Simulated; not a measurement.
```xyz
18
Lattice="4.2391 0.0000 0.0000 -2.1195 3.6712 0.0000 0.0000 0.0000 31.1125" Properties=species:S:1:pos:R:3 pbc="T T T"
Mg     0.0000     0.0000    -0.1224
Se     0.0000     0.0000     2.4829
Mg     0.0000     2.4474     3.3407
Se     0.0000     2.4474     5.9425
Mg     2.1195     1.2237     6.8002
Se     2.1195     1.2237     9.4030
Mg     0.0000     0.0000    10.2541
Se     0.0000     0.0000    12.8609
Hg     0.0000     2.4474    13.9161
S      0.0000     2.4474    16.4843
Hg     2.1195     1.2237    17.3490
S      2.1195     1.2237    19.9420
Hg     0.0000     0.0000    20.8057
S      0.0000     0.0000    23.4003
Hg     0.0000     2.4474    24.2604
S      0.0000     2.4474    26.8574
Hg     2.1195     1.2237    27.7349
S      2.1195     1.2237    30.3391
```

Level of theory: PBE (plane waves to 420 eV, PAW). Spin–orbit coupling is left out; with elements this heavy it can move edges by tenths of an eV. Its k-point mesh 9×9×1, Fermi–Dirac width 0.01 eV.

This cell holds two materials in layers. Name them, and give its gap.

A (111) superlattice of 4 double layers of MgSe and 5 of HgS (both in the zinc blende type), in-plane lattice that of MgSe; the cell holds Mg4Se4Hg5S5 (MgSe and HgS held in this type, which need not be the stable form).
- PBE gap of the superlattice over the mesh and listed points off it: under 0.05 eV
- slope of the mean potential energy in MgSe: -1.7 MV/cm × e
- slope of the mean potential energy in HgS: +0.3 MV/cm × e
